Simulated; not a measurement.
Starting structure for H2 on the 1x1 (10-10) surface of wurtzite ZnO (cut with top plane O + Zn), one in a 2x1 cell, started at the site 'hollow O-O-Zn-Zn-Zn'.

```xyz
34
Lattice="6.5590 0.0000 0.0000 0.0000 5.2938 0.0000 0.0000 0.0000 28.5000" Properties=species:S:1:pos:R:3 pbc="T T T"
O      1.6397     1.9980     9.5337
O      4.9192     1.9980     9.5337
Zn     1.6397     5.4592     9.8703
Zn     4.9192     5.4592     9.8703
O      0.0000     4.6170    10.4747
O      3.2795     4.6170    10.4747
Zn     0.0000     2.6193    10.3425
Zn     3.2795     2.6193    10.3425
O      0.0000     1.9680    12.3364
O      3.2795     1.9680    12.3364
Zn     0.0000     5.2726    12.4339
Zn     3.2795     5.2726    12.4339
O      1.6397     4.6064    13.3227
O      4.9192     4.6064    13.3227
Zn     1.6397     2.5965    13.2567
Zn     4.9192     2.5965    13.2567
O      1.6397     1.9595    15.1773
O      4.9192     1.9595    15.1773
Zn     1.6397     5.2434    15.2433
Zn     4.9192     5.2434    15.2433
O      0.0000     4.6149    16.1636
O      3.2795     4.6149    16.1636
Zn     0.0000     2.6257    16.0661
Zn     3.2795     2.6257    16.0661
O      0.0000     1.9701    18.0253
O      3.2795     1.9701    18.0253
Zn     0.0000     5.2662    18.1575
Zn     3.2795     5.2662    18.1575
O      1.6397     4.6449    18.9663
O      4.9192     4.6449    18.9663
Zn     1.6397     2.8123    18.6297
Zn     4.9192     2.8123    18.6297
H     -0.3800     3.4914    20.5063
H      0.3800     3.4914    20.5063
```

The numbers are results of PBE with D3(BJ) dispersion (plane waves to 420 eV, PAW), not measurements.

Slab: 34 atoms, 9.4 Å thick at the start under the adsorbate (thin: gaps and levels are the slab's own); k 3x4x1, smearing 0.01 eV, dipole-corrected; 16 atoms held, the rest relaxed; start symmetry kept, larger cells not searched; no spin, no spin-orbit, no U. Held atoms (counted from 1): 1, 2, 3, 4, 5, 6, 7, 8, 9, 10, 11, 12, 13, 14, 15, 16.

Task: Which atoms move most when this structure relaxes, how far, and what energy is gained?

Result: the energy falls by 0.19 eV. At the end no host atom lies within bonding distance. In D3-corrected PBE this state lies 0.03 eV over the lowest of the starts that converged ('top Zn'). Moves over a fifth of the largest (Å, atoms counted from 1):

```
atom    Δx    Δy    Δz
----  ----  ----  ----
H33   0.00  0.00  0.82
H34   0.00  0.00  0.82
```

Path of the relaxation:

```tsv
step	E − E_final (eV)
1	0.186
2	0.074
3	0.028
4	0.007
6	0.002
7	0.000
8	0.000
```
